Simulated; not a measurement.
# RbAuBr₃ (C2/m): band-edge transport data

Given:

```xyz
10
Lattice="6.3657 -3.6764 0.0302 6.3657 3.6764 0.0302 -3.9507 0.0000 6.8855" Properties=species:S:1:pos:R:3 pbc="T T T"
Rb     8.4110     0.0000     1.6039
Rb     0.3698     0.0000     5.3420
Au     0.0000     0.0000     0.0000
Au     4.3904     0.0000     3.4729
Br     3.5475     1.9273     5.5653
Br     5.2333    -1.9273     1.3806
Br     5.2333     1.9273     1.3806
Br     3.5475    -1.9273     5.5653
Br     2.2140     0.0000     2.3889
Br     6.5669     0.0000     4.5569
```

Method: r2SCAN, rigid bands (plane waves, PAW, scalar-relativistic). Condition of this run: functional r2SCAN on the same cell. Cell: cell and atoms relaxed with PBEsol.

| Quantity | Result |
|---|---|
| band gap | 0.40 eV |
| electron conductivity mass (300 K, dilute; from the diagonal terms of the conductivity in Cartesian axes) | 0.31 (x), 0.23 (y), 0.103 (z) mₑ |
| effective density of states N_c (300 K) | 2.3e19 cm⁻³ |
| density-of-states mass, electrons | 0.96 mₑ |
| Seebeck coefficient, n-type 1e19 cm⁻³, 300 K | -268 μV/K |

The x and z axes are not principal axes: the xz term of the electron conductivity is large, and along one direction in the xz plane electrons hardly conduct, so the true anisotropy is far stronger than the three masses suggest. Rigid bands; masses and Seebeck coefficients take one relaxation time τ for all states and one kind of carrier; polarons and phonon drag are left out. Spin-orbit coupling is left out; with 5d elements it also splits d-like band edges. Geometry: cell and atoms relaxed with PBEsol.

Formula and space group known from diffraction (Crystallography Open Database), not checked to be the room-temperature form: RbAuBr3 (C2/m).
